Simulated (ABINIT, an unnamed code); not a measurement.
An unnamed-code input for a self-consistent single point of Ti6PtAu (Pm-3, 8 atoms in the cell) (DFT, PBEsol, plane waves, PAW files made with PBE):

Unnamed-code input:
```yaml
crystal:
  lattice:
    - [5.05615000, 0.00000000, 0.00000000]
    - [0.00000000, 5.05615000, 0.00000000]
    - [0.00000000, 0.00000000, 5.05615000]
  atoms:
    - { symbol: Ti, position: [0.00000000, 0.50000000, 0.75355000] }
    - { symbol: Ti, position: [0.00000000, 0.50000000, 0.24645000] }
    - { symbol: Ti, position: [0.75355000, 0.00000000, 0.50000000] }
    - { symbol: Ti, position: [0.24645000, 0.00000000, 0.50000000] }
    - { symbol: Ti, position: [0.50000000, 0.75355000, 0.00000000] }
    - { symbol: Ti, position: [0.50000000, 0.24645000, 0.00000000] }
    - { symbol: Pt, position: [0.00000000, 0.00000000, 0.00000000] }
    - { symbol: Au, position: [0.50000000, 0.50000000, 0.50000000] }
basis:
  ecutwfc: 420.0
kpoints:
  mp_grid: { grid: [5, 5, 5] }
hamiltonian:
  xc: pbesol
  pseudopotentials: { paw: { folder: ./paw }, kind: paw }
scf:
  occupations: { method: gaussian, width: 0.136 }
output:
  forces: true
  eigenvalues: true
  stress: true
```

Problem. Translate this input to ABINIT.

Solution. One input that does it (others would too):

```
# Ti6PtAu, JTH v2.0 PBE PAW
pp_dirpath "./"
pseudos "Ti.GGA_PBE-JTH.xml, Pt.GGA_PBE-JTH.xml, Au.GGA_PBE-JTH.xml"
acell 3*1.0 Angstrom
rprim
         5.0561500000    0.0000000000    0.0000000000
         0.0000000000    5.0561500000    0.0000000000
         0.0000000000    0.0000000000    5.0561500000
natom 8
ntypat 3
znucl 22 78 79
typat 1 1 1 1 1 1 2 3
xred
         0.0000000000    0.5000000000    0.7535500000
         0.0000000000    0.5000000000    0.2464500000
         0.7535500000    0.0000000000    0.5000000000
         0.2464500000    0.0000000000    0.5000000000
         0.5000000000    0.7535500000    0.0000000000
         0.5000000000    0.2464500000    0.0000000000
         0.0000000000    0.0000000000    0.0000000000
         0.5000000000    0.5000000000    0.5000000000
ecut 816 eV
pawecutdg 1633 eV
pawxcdev 0
ixc -116133
occopt 7
tsmear 0.00499791
nband 59
kptopt 1
ngkpt 5 5 5
nshiftk 1
shiftk 0 0 0
nstep 60
toldfe 1.0e-09
prtwf 0
prtden 0
enunit 1
```

Basis settings and potentials, where a program has them, do not carry over. This input uses DFT, PBEsol, plane waves, PAW (JTH v2.0 PBE PAW, files made for PBE). Both were run: pressure -4.15 GPa in the unnamed code and -3.84 in ABINIT; largest force 0.013 eV/Å in the unnamed code and 0.015 in ABINIT. The unnamed code's pressure is the one without its finite-basis correction.

On ABINIT: the starting cell comes from a database of computed structures (which also holds hypothetical and non-ambient phases and stackings), without a prior relaxation at this level. Spin polarisation is off. The potentials were made for another functional than the one used. With a pressure of about -4 GPa the cell is away from its equilibrium volume at this level.

On the unnamed code: the starting cell comes from a database of computed structures (which also holds hypothetical and non-ambient phases and stackings), without a prior relaxation at this level. Spin polarisation is off. With a pressure of about -4 GPa the cell is away from its equilibrium volume at this level.
